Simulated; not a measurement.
```
CELL_PARAMETERS angstrom
      2.85553     1.64864     2.50131
     -2.85553     1.64864     2.50131
      0.00000    -3.29728     2.50131
ATOMIC_POSITIONS crystal
  Zn 0.12412 0.12412 0.12412
  Hf 0.49252 0.49252 0.49252
  O  0.97189 0.44239 0.44239
  O  0.44239 0.44239 0.97189
  O  0.44239 0.97189 0.44239
```

The cell was generated from a structure type, relaxed within its symmetry, and need not be the phase found at ambient conditions. Spin-orbit coupling is not included. The structure is a distorted perovskite with Zn on the A site and Hf on the B site, inside the oxygen octahedron.

Give the diagonal Born effective charges atom by atom and the electronic dielectric tensor from linear response, DFT at the PBEsol level.


| atom | Z*xx | Z*yy | Z*zz |
|---|---|---|---|
| Zn1 | 2.38 | 2.38 | 1.85 |
| Hf2 | 5.33 | 5.33 | 4.97 |
| O3 | -3.14 | -2.00 | -2.27 |
| O4 | -1.43 | -3.71 | -2.27 |
| O5 | -3.14 | -2.00 | -2.27 |

ε∞ diagonal: 4.8, 4.8, 4.4. The program warned that the k mesh resolves the field response only roughly, so the permittivities are not converged. At this level the polar cell without biaxial strain is unstable to a cell-doubling distortion (lowest mode away from Γ 185i cm⁻¹ on a 2×2×2 mesh), so it is not the ground state. At Γ this cell has an unstable mode of 91i cm⁻¹, so it is a symmetry-held saddle and not a minimum.
